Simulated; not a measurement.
Adsorption energy and surface dipole of O on the 1x1 (111) surface of fcc Rh, one in a 2x2 cell, started at the site 'hollow Rh-Rh-Rh over Rh at depth 2.2 Å', worked from the runs' numbers; total energies count from the potentials' own zero.

These are PBE (plane waves to 420 eV, PAW) values and carry that method's errors.

Model: 17-atom slab, 6.5 Å thick at the start under the adsorbate (thin: gaps and levels are the slab's own), 6x6x1 mesh, Fermi-Dirac 0.1 eV, dipole correction, 8 atoms held, the rest relaxed; symmetry of the start imposed; no spin, no spin-orbit, no U, no dispersion correction. At the end it is bonded to 3 Rh. In PBE this state lies 0.06 eV over the lowest of the starts that converged ('bridge Rh-Rh (span 2.7 Å)').

```
quantity                                                             value
----------------------------------------------------------  --------------
slab with the adsorbate                                     -103006.590 eV
clean slab, same cell and mesh                              -102439.693 eV
reference, ½ O2(g)                                             -564.968 eV
area of the cell                                                  25.41 Å²
change of the step from the bottom to the top vacuum level        0.427 eV
```

Q: What is the adsorption energy against this reference?

A: E(slab + adsorbate) − E(slab) − E(reference) = -1.93 eV, so in this state the adsorbate is more stable than in the reference, at a coverage of 3.94 a nm².

Q: What dipole does adsorption add to the slab along the outward normal (Helmholtz relation, ε₀ = 0.005526 e/(V·Å))?

A: p = −ε₀·A·ΔV = -0.060 e·Å = -0.29 D; its negative end points to the vacuum, which raises the vacuum level.
